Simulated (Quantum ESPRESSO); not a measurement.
# Converging the SCF threshold: CdSe (P3m1, 4 atoms in the cell)

```
CELL_PARAMETERS angstrom
      4.28710     0.00000     0.00000
     -2.14355     3.71274     0.00000
      0.00000     0.00000     6.98897
ATOMIC_POSITIONS crystal
  Cd 0.66667 0.33333 0.50715
  Cd 0.33333 0.66667 0.00000
  Se 0.66667 0.33333 0.87600
  Se 0.33333 0.66667 0.37600
```

Computed with PBEsol, GBRV 1.5 ultrasoft (PBESOL) pseudopotentials (plane waves; Quantum ESPRESSO).

Base settings: ecutwfc = 40 Ry; ecutrho = 200 Ry; occupations = smearing; smearing = fd; degauss = 0.0036749 Ry; potentials = {Cd: cd_pbesol_v1.uspp.F.UPF, Se: se_pbesol_v1.uspp.F.UPF}; K_POINTS = automatic 3 3 2 0 0 0; conv_thr = 1e-10 Ry; mixing_beta = 0.4.

The mesh stays at the base's, so the ladder's end is converged at best in this setting alone.

Only quantities that move along the ladder and can be compared are tabulated; the gap is left out on so coarse a mesh.

The count of work is k-points × plane waves × bands × iterations; it is no time. 

The starting cell has typed, rounded lattice constants, without a prior relaxation at this level. Its lattice was rescaled by up to half a per cent. One atom was moved a little off its site on purpose.

| conv_thr | free energy less the last step's (meV/atom) | largest difference of a force vector from the last step's (eV/Å) | count of work / last |
|---|---|---|---|
| 0.0073 Ry | 1.28 | 0.075 | 0.18 |
| 0.00073 Ry | 0.73 | 0.059 | 0.24 |
| 7.3e-05 Ry | 0.05 | 0.031 | 0.29 |
| 7.3e-06 Ry | 0.00 | 0.017 | 0.35 |
| 7.3e-07 Ry | 0.00 | 0.002 | 0.47 |
| 7.3e-08 Ry | 0.00 | 0.002 | 0.47 |
| 7.3e-09 Ry | 0.00 | 0.000 | 0.59 |
| 7.3e-10 Ry | 0.00 | 0.000 | 0.65 |
| 1e-10 Ry | 0.00 | 0.000 | 0.65 |
| 7.3e-12 Ry | 0.00 | 0.000 | 0.76 |
| 7.3e-14 Ry | 0.00 | 0.000 | 1.0 |

Coarsest conv_thr that holds the free energy within 0.5 meV/atom of the last step, with all finer ones: 7.3e-05 Ry, at 0.29 of the last step's count of work; the step before is off by 0.73 meV/atom.

Coarsest conv_thr that holds the forces within 0.01 eV/Å of the last step, with all finer ones: 7.3e-07 Ry; the step before is off by 0.017 eV/Å.
